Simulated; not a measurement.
Seebeck coefficient (μV/K, mean over directions) of n-type BeSe (F-43m) against carrier density, PBEsol with spin-orbit coupling, rigid bands run with an electronic-structure code. Computed gap 2.32 eV; densities at which minority carriers matter at this gap, or further valleys turn the trend, are left out. Conductivity mass 0.35 mₑ (harmonic mean over directions), N_c = 1.9e19 cm⁻³ at 300 K.

| electron density | 300 K | 500 K |
|---|---|---|
| 1e16 cm⁻³ | -862 | (withheld) |
| 1e17 cm⁻³ | -664 | -731 |
| 1e18 cm⁻³ | -466 | -533 |
| 3e18 cm⁻³ | (withheld) | -438 |
| 1e19 cm⁻³ | -271 | -336 |
| 3e19 cm⁻³ | -185 | -245 |
| 1e20 cm⁻³ | -104 | -154 |
| 3e20 cm⁻³ | -55 | -88 |
| 1e21 cm⁻³ | -26 | (withheld) |

Task: Complete the blanks.

Result: 
- 1e16 cm⁻³, 500 K: -929
- 3e18 cm⁻³, 300 K: -372
- 1e21 cm⁻³, 500 K: -43

Rigid bands with a gap fixed in temperature, one relaxation time for all states, no polarons or phonon drag, and whether or not such doping can be reached.
